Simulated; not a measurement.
What uniaxial strain ε_zz = +0.85 % does to ZnS

Consider ZnS in the zinc blende structure (space group F-43m, No. 216; a = 5.357 Å). Axes: x, y, z lie along the cube axes.

One thing is altered: uniaxial strain ε_zz = +0.85 %, all other strain components held at zero, atoms relaxed at fixed cell.

All numbers come from PBEsol (PAW, no SOC), earlier PAW set. Settings: 11×11×11 k-points, 0.05 eV Fermi–Dirac smearing.

```csv
quantity,base,changed,shift
volume per atom,19.22 Å³,19.38 Å³,+0.16 Å³
space group,F-43m (No. 216),I-4m2 (No. 119),–
shortest interatomic distance,2.320 Å,2.326 Å,+0.0066 Å
energy relative to the base (free energy F),0 meV/atom,+0.5 meV/atom,+0.5 meV/atom
band gap,2.08 eV,2.03 eV,-0.05 eV
gap character,direct at Γ,direct at Γ,–
electron mass,0.17 mₑ (at Γ),0.16 mₑ (at Γ),–
"valence-band top at Γ (three highest levels, from the VBM)","0.00, 0.00, 0.00 eV","0.00, 0.00, -0.03 eV",–
"valley order (the lowest conduction-band minima on the path, energy above the VBM, named in the base's zone)",Γ 2.08 eV; X along ⟨100⟩ 3.17 eV; L along ⟨111⟩ 3.23 eV,Γ 2.03 eV; X along [010] 3.17 eV; L along [111] 3.20 eV; X along [001] 3.21 eV,–
"stress (xx, yy, zz, yz, xz, xy; compression positive)",–,"(-0.54, -0.54, -0.91, 0.00, 0.00, 0.00) GPa",–
```

Final structure:

```
CELL_PARAMETERS angstrom
      0.00000     2.67846     2.70123
      2.67846     0.00000     2.70123
      2.67846     2.67846     0.00000
ATOMIC_POSITIONS crystal
  S  0.75000 0.75000 0.75000
  Zn 0.00000 0.00000 0.00000
```

Effective masses come from finite differences of ±0.01 Å⁻¹. No phonon test of stability was made. k-point labels follow each cell's own Brillouin zone.
